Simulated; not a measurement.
O vacancy in HfSiO4 (I4_1/amd) (start: the O site; 96-site cell, 2×2×2 shifted sampling). All values below come from PBE, PAW (plane waves to 420 eV). Total energies of the localised charge states, counted from that of charge +2, and their image corrections (point charge with alignment); the host's valence-band maximum lies at 9.628 eV on the cells' energy zero and its gap is 5.31 eV.

| charge | moment (μB) | E − E(first) (eV) | correction (eV) |
|---|---|---|---|
| +2 | not spin-polarised | 0.000 | 0.215 |
| +1 | 1.0 | 13.340 | -0.028 |
| 0 | not spin-polarised | 23.826 | 0.000 |

**Question.** Derive the transition levels above the valence-band maximum and say which of them are thermodynamic.

**Answer.** A level is the Fermi energy at which two charges have equal formation energy: ε(q/q′) = [E(q′) + corr(q′) − E(q) − corr(q)] / (q − q′) − E_VBM.
ε(+2/+1) = [(13.340 + -0.028) − (0.000 + 0.215)] / 1 − 9.628 = 3.47 eV
ε(+1/0) = [(23.826 + 0.000) − (13.340 + -0.028)] / 1 − 9.628 = 0.89 eV
Charge +1 lies above the lower envelope where its neighbours cross, so the level that counts is ε(+2/0) = [(23.826 + 0.000) − (0.000 + 0.215)] / 2 − 9.628 = 2.18 eV.
Thermodynamic levels at least 0.1 eV inside the gap: (+2/0) at 2.18 eV. They hold to tenths of an eV in this cell. Only the charges listed were compared. Flagged in the runs: a doubtful potential alignment, a host whose relaxation on this sampling wasn't shown to rest, a strain field that reaches the edge of the cell.
